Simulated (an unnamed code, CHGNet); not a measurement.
# Volume per atom of LaCl3 (P6₃/m, No. 176; UCl₃ type, the known crystal structure, with the cell relaxed at each level) at several levels of theory

No measured value is used here.

| level (code) | value (Å³/atom) |
|---|---|
| CHGNet-r²SCAN (CHGNet) | 26.83 |
| LDA (unnamed code) | 24.78 |
| PBE (unnamed code) | (withheld) |
| PBE-D3(BJ) (unnamed code) | (withheld) |
| PBE-D4 (unnamed code) | 26.29 |
| r²SCAN (unnamed code) | 27.01 |
| r²SCAN+rVV10 (unnamed code) | 26.34 |

Q: What belongs in the gaps?

A: 
- PBE (unnamed code), value (Å³/atom): 27.42
- PBE-D3(BJ) (unnamed code), value (Å³/atom): 26.16

CHGNet-r²SCAN, LDA, PBE, PBE-D3(BJ), PBE-D4, r²SCAN, r²SCAN+rVV10: the relaxation could not lower the start's symmetry, so the cell can be a saddle point above a distorted one. The unnamed code's density-functional and Hartree–Fock values are scalar-relativistic unless marked +SOC, with PAW data made under PBE.

Machine-learned potentials (CHGNet-r²SCAN) are trained on DFT data, which may include these solids.
